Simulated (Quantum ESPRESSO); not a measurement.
## Worked example: self-consistent single point of SiO₂ (P3_121, 9 atoms in the cell) in Quantum ESPRESSO

Method of the run: PBE, GBRV 1.5 ultrasoft (PBE) pseudopotentials (plane waves; Quantum ESPRESSO).

Input:

```fortran
&control
  calculation = 'scf',
  prefix = 'SiO2',
  outdir = './tmp',
  pseudo_dir = './',
  tprnfor = .true.,
  tstress = .true.,
/
&system
  ibrav = 0,
  nat = 9,
  ntyp = 2,
  ecutwfc = 40,
  ecutrho = 200,
  occupations = 'fixed',
  nbnd = 32,
/
&electrons
  conv_thr = 1.0d-10,
/
ATOMIC_SPECIES
Si    28.0850  si_pbe_v1.uspp.F.UPF
O     15.9990  o_pbe_v1.2.uspp.F.UPF
CELL_PARAMETERS angstrom
   4.9616623828     0.0000000000     0.0000000000
  -2.4808311914     4.2969256685     0.0000000000
   0.0000000000     0.0000000000     5.4828970000
ATOMIC_POSITIONS crystal
Si    0.5310900000    0.5310900000    0.0000000000
Si    0.4689100000    0.0000000000    0.3333333333
Si    0.0000000000    0.4689100000    0.6666666667
O     0.2692200000    0.4133900000    0.7848900000
O     0.5866100000    0.8558300000    0.1182233333
O     0.1441700000    0.7307800000    0.4515566667
O     0.4133900000    0.2692200000    0.2151100000
O     0.8558300000    0.5866100000    0.8817766667
O     0.7307800000    0.1441700000    0.5484433333
K_POINTS automatic
5 5 4  0 0 0
```

Output, abridged:

```
     Message from routine setup:
     using ibrav=0 with symmetry is DISCOURAGED, use correct ibrav instead
     G-vector sticks info
     --------------------
     sticks:   dense  smooth     PW     G-vecs:    dense   smooth      PW
     Sum        1213     955    283                37739    26867    4217

     bravais-lattice index     =            0
     lattice parameter (alat)  =       9.3762  a.u.
     unit-cell volume          =     788.8451 (a.u.)^3
     number of atoms/cell      =            9
     number of atomic types    =            2
     number of electrons       =        48.00
     number of Kohn-Sham states=           32
     kinetic-energy cutoff     =      40.0000  Ry
     charge density cutoff     =     200.0000  Ry
     scf convergence threshold =      1.0E-10
     mixing beta               =       0.7000
     number of iterations used =            8  plain     mixing
     Exchange-correlation= SLA  PW   PBE  PBE
                           (   1   4   3   4   0   0   0)

     crystal axes: (cart. coord. in units of alat)
               a(1) = (   1.000000   0.000000   0.000000 )
               a(2) = (  -0.500000   0.866025   0.000000 )
               a(3) = (   0.000000   0.000000   1.105052 )

     reciprocal axes: (cart. coord. in units 2 pi/alat)
               b(1) = (  1.000000  0.577350 -0.000000 )
               b(2) = (  0.000000  1.154701  0.000000 )
               b(3) = (  0.000000 -0.000000  0.904934 )

     ./si_pbe_v1.uspp.F.UPF
     Pseudo is Ultrasoft + core correction, Zval =  4.0
     Using radial grid of  899 points,  6 beta functions with:
     Q(r) pseudized with  8 coefficients,  rinner =    0.900   0.900   0.900
                                                       0.900   0.900

     ./o_pbe_v1.2.uspp.F.UPF
     Pseudo is Ultrasoft + core correction, Zval =  6.0
     Using radial grid of  737 points,  5 beta functions with:
     Q(r) pseudized with  8 coefficients,  rinner =    0.900   0.900   0.900
                                                       0.900   0.900

     atomic species   valence    mass     pseudopotential
     Si                4.00    28.08500     Si( 1.00)
     O                 6.00    15.99900     O ( 1.00)

      6 Sym. Ops. (no inversion) found ( 4 have fractional translation)

   Cartesian axes

     site n.     atom                  positions (alat units)
         1        Si     tau(   1) = (   0.2655450   0.4599374   0.0000000  )
         2        Si     tau(   2) = (   0.4689100   0.0000000   0.3683508  )
         3        Si     tau(   3) = (  -0.2344550   0.4060880   0.7367016  )
         4        O      tau(   4) = (   0.0625250   0.3580062   0.8673446  )
         5        O      tau(   5) = (   0.1586950   0.7411705   0.1306430  )
         6        O      tau(   6) = (  -0.2212200   0.6328740   0.4989938  )
         7        O      tau(   7) = (   0.2787800   0.2331514   0.2377078  )
         8        O      tau(   8) = (   0.5625250   0.5080192   0.9744094  )
         9        O      tau(   9) = (   0.6586950   0.1248549   0.6060586  )

     number of k points=    17
                       cart. coord. in units 2pi/alat
        k(    1) = (   0.0000000   0.0000000   0.0000000), wk =   0.0200000
        k(    2) = (   0.0000000   0.0000000   0.2262336), wk =   0.0400000
        k(    3) = (   0.0000000   0.0000000  -0.4524672), wk =   0.0200000
   [... 14 lines left out ...]

     Dense  grid:    37739 G-vectors     FFT dimensions: (  45,  45,  48)

     Smooth grid:    26867 G-vectors     FFT dimensions: (  40,  40,  45)

     Initial potential from superposition of free atoms

     starting charge      47.9980, renormalised to      48.0000

     Self-consistent Calculation

     iteration #  1     ecut=    40.00 Ry     beta= 0.70
     Davidson diagonalization with overlap
     ethr =  1.00E-02,  avg # of iterations =  3.3

     total energy              =    -222.58065819 Ry
     estimated scf accuracy    <       2.33241006 Ry

     iteration #  2     ecut=    40.00 Ry     beta= 0.70
     Davidson diagonalization with overlap
     ethr =  4.86E-03,  avg # of iterations =  2.5

     total energy              =    -223.30244084 Ry
     estimated scf accuracy    <       1.50889491 Ry

     iteration #  3     ecut=    40.00 Ry     beta= 0.70
     Davidson diagonalization with overlap
     ethr =  3.14E-03,  avg # of iterations =  2.0

     total energy              =    -223.55069047 Ry
     estimated scf accuracy    <       0.01312245 Ry

   [... 7 blocks of this kind left out ...]

     iteration # 11     ecut=    40.00 Ry     beta= 0.70
     Davidson diagonalization with overlap
     ethr =  9.05E-13,  avg # of iterations =  3.9

     total energy              =    -223.55734348 Ry
     estimated scf accuracy    <          7.9E-10 Ry

     iteration # 12     ecut=    40.00 Ry     beta= 0.70
     Davidson diagonalization with overlap
     ethr =  9.05E-13,  avg # of iterations =  2.0

     End of self-consistent calculation

          k = 0.0000 0.0000 0.0000 (  3357 PWs)   bands (ev):

   -16.9749 -15.5163 -15.5163 -14.8873 -14.8618 -14.8618  -5.9156  -5.9156
    -3.0939  -3.0608  -2.8873  -2.8873  -0.5920  -0.5920  -0.3530  -0.1459
     0.8051   0.8051   0.8300   1.2602   1.2602   1.5467   1.9419   1.9419
     7.9916  11.3655  11.3655  11.8062  11.8062  12.9054  13.6546  14.1907

          k = 0.0000 0.0000 0.2262 (  3369 PWs)   bands (ev):

   -16.8586 -16.0473 -15.0842 -14.8864 -14.8751 -14.8471  -6.6900  -4.8973
    -3.3243  -3.1607  -3.1269  -2.5285  -0.6678  -0.3723  -0.2888   0.0425
     0.5408   0.6959   0.7903   0.8082   1.1985   1.6960   2.0215   2.1355
     8.5822  11.1678  11.2448  11.3843  12.2725  12.7952  13.1368  14.0912

   [... 15 blocks of this kind left out ...]

     highest occupied, lowest unoccupied level (ev):     2.2185    7.9916

!    total energy              =    -223.55734348 Ry
     estimated scf accuracy    <          8.2E-12 Ry

     The total energy is the sum of the following terms:
     one-electron contribution =    -106.82084449 Ry
     hartree contribution      =      78.86480653 Ry
     xc contribution           =     -57.89492714 Ry
     ewald contribution        =    -137.70637838 Ry

     convergence has been achieved in  12 iterations

     Forces acting on atoms (cartesian axes, Ry/au):

     atom    1 type  1   force =    -0.00072145   -0.00124959   -0.00000000
     atom    2 type  1   force =     0.00144291   -0.00000000    0.00000000
     atom    3 type  1   force =    -0.00072145    0.00124959    0.00000000
     atom    4 type  2   force =    -0.00173412   -0.00065891    0.00018620
     atom    5 type  2   force =     0.00143769   -0.00117233    0.00018620
     atom    6 type  2   force =     0.00029643    0.00183124    0.00018620
     atom    7 type  2   force =     0.00029643   -0.00183124   -0.00018620
     atom    8 type  2   force =    -0.00173412    0.00065891   -0.00018620
     atom    9 type  2   force =     0.00143769    0.00117233   -0.00018620

     Total force =     0.005206     Total SCF correction =     0.000004

          total   stress  (Ry/bohr**3)                   (kbar)     P=        2.75
   0.00002600   0.00000000   0.00000000            3.82        0.00        0.00
   0.00000000   0.00002600   0.00000000            0.00        3.82        0.00
  -0.00000000  -0.00000000   0.00000415           -0.00       -0.00        0.61

   JOB DONE.
```

The run converged in 12 iterations.

The starting cell comes from a database of computed structures (which also holds hypothetical and non-ambient phases and stackings), without a prior relaxation at this level. Its lattice was rescaled by a random factor within 2.5 % of one.
